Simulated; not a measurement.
# (GaP)n/(GaAs)m (11-20) superlattices, wurtzite type

Atoms and period relaxed at a fixed in-plane lattice; gaps on the mesh and listed points. Materials are held in the type named, stable or not.

Level of theory: PBE (plane waves to 420 eV, PAW). No spin–orbit coupling; PBE gaps are too small against experiment.

| n/m | in-plane lattice | period (Å) | PBE gap (eV) |
|---|---|---|---|
| (1) 1/1 | GaAs | 3.93 | 0.41 |
| (2) 3/1 | GaAs | 7.74 | 0.57 |
| (3) 4/2 | GaAs | 11.67 | 0.54 |
| (4) 5/3 | GaAs | 15.61 | 0.51 |
| (5) 7/7 | GaAs | 27.53 | 0.44 |
| (6) 1/3 | GaP | 8.17 | 0.48 |
| (7) 1/5 | GaP | 12.33 | 0.39 |
| (8) 7/7 | GaP | 28.13 | 0.57 |
